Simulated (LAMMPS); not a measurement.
LAMMPS input (classical MD, pair style lcbop, file C.lcbop):

```
units metal
atom_style atomic
atom_modify map array
boundary p p p
read_data cell.data
pair_style lcbop
pair_coeff * * C.lcbop C
mass 1 12.0110
neighbor 1.5 bin
neigh_modify every 1 delay 0 check yes one 6000 page 200000
timestep 0.0005
compute xu all property/atom xu yu zu
thermo_style custom step temp pe etotal enthalpy press vol lx ly lz
thermo_modify norm no flush no
thermo 1000
min_style cg
minimize 0 0.001 500 2500
velocity all create 600 1645531 dist gaussian mom yes
fix md0 all npt temp 300 300 0.1 y 0 0 1.0 z 0 0 1.0
run 40000
unfix md0
change_box all z final 0 58.92894 remap units box
fix md0 all npt temp 300 300 0.1 y 0 0 1.0
fix md1 all deform 1 z erate 0.003 remap x units box
run 266800
unfix md0
unfix md1
```

The data file holds a graphene sheet along its zigzag direction (stresses and fluxes for a thickness of 3.35 Å), 864 atoms, pulled at 3e+09 /s and 300 K to an engineering strain of 0.4.

Q: Give the Young's modulus (slope to 2 % strain), the largest stress, the mean stress over the last third, the Poisson ratio across the second axis as this potential yields it.

A: Young's modulus (slope to 2 % strain): 830 GPa; largest stress: 130 GPa (reached at the end of the pull, with the sheet unbroken and the stress still rising, so it is no breaking strength); mean stress over the last third: 110 GPa; Poisson ratio across the second axis: 0.17.

Caution: the potential's cutoff function between first and second neighbours stiffens stretched bonds, which raises strength and failure strain. Caution: nuclei are classical, which matters for such light atoms.
